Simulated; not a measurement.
Adsorption energy and surface dipole of O2 on the 1x1 (10-10) surface of wurtzite ZnO (cut with top plane O + Zn), one in a 2x1 cell, started at the site 'hollow O-O-Zn-Zn-Zn', worked from the runs' numbers; total energies count from the potentials' own zero.

Host crystal: wurtzite ZnO, with a band gap (PBE, scalar-relativistic without spin-orbit coupling).

The numbers are results of PBE with D3(BJ) dispersion (plane waves to 420 eV, PAW), not measurements.

Slab: 34 atoms, 9.4 Å thick at the start under the adsorbate (thin: gaps and levels are the slab's own); k 3x4x1, smearing 0.01 eV, dipole-corrected; 16 atoms held, the rest relaxed; no symmetry held; spin-polarised from one start with parallel moments (other orders not tried), ending with about 2.0 μB a cell; orders that need a larger cell were not tried, no spin-orbit, no U. At the end no host atom lies within bonding distance. In D3-corrected PBE this state lies 0.03 eV over the lowest of the starts that converged ('top Zn #2').

| quantity | value |
|---|---|
| slab with the adsorbate | -63321.746 eV |
| clean slab, same cell and mesh | -62191.661 eV |
| reference, O2(g) | -1129.944 eV |
| area of the cell | 34.72 Å² |
| change of the step from the bottom to the top vacuum level | -0.271 eV |

Question: What is the adsorption energy against this reference?

Answer: E(slab + adsorbate) − E(slab) − E(reference) = -0.14 eV, so in this state the adsorbate is more stable than in the reference, at a coverage of 2.88 a nm².

Question: What dipole does adsorption add to the slab along the outward normal (Helmholtz relation, ε₀ = 0.005526 e/(V·Å))?

Answer: p = −ε₀·A·ΔV = 0.052 e·Å = 0.25 D; its positive end points to the vacuum, which lowers the vacuum level.
